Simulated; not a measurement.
Amorphous germanium oxide (Ge18O36), 54 atoms at 4.08 g/cm³, one PBE-relaxed geometry, zone centre. Methods: PBE, scalar-relativistic without spin-orbit coupling; PBE0, scalar-relativistic without spin-orbit coupling. Plane waves to 420 eV (r2SCAN 500 eV); exact exchange is cut at the cell's faces. At PBE the levels at the filled edge of the gap are localised (band-tail or defect states), and the nearest spread-out levels lie 2.7 eV apart at the zone centre. All rungs ran without spin polarisation.

It comes from a melt-quench run on a machine-learned potential (CHGNet), relaxed afterwards by DFT. O atoms were pushed apart under 1.9 Å during the dynamics, to hinder bonds among them. The hot cell started wider than the set density and was brought back towards it in steps. It is the lowest in DFT energy of 2 quenches. It is a model cell: composition and starting density were chosen by hand, and all elements were melted together. No dispersion term was used. Its density started from a set value of 4.08 and ended at 4.08 g/cm³. The quench (nominally 84 K/ps over its main leg) was far faster than any real one, so the model tends to hold more defects than a real film. Values belong to this one cell and scatter from quench to quench. The volume was held where the preparation left it, at a PBE pressure of 1.7 GPa. Stress components on the final sampling reach 2.0 GPa.

The relaxation ran on the zone centre alone. At PBE the level gap is 2.33 eV on a 2×2×2 Γ-centred mesh, and the spacing at the zone centre alone 2.33 eV.

**Question.** What zone-centre spacing does PBE0 give, roughly?

**Answer.** 4.89 eV (+2.56 eV against PBE).

The highest filled and the lowest empty state spread over these numbers of atoms (participation numbers): PBE: 3.2 and 46.5; PBE0: 3.1 and 46.8.
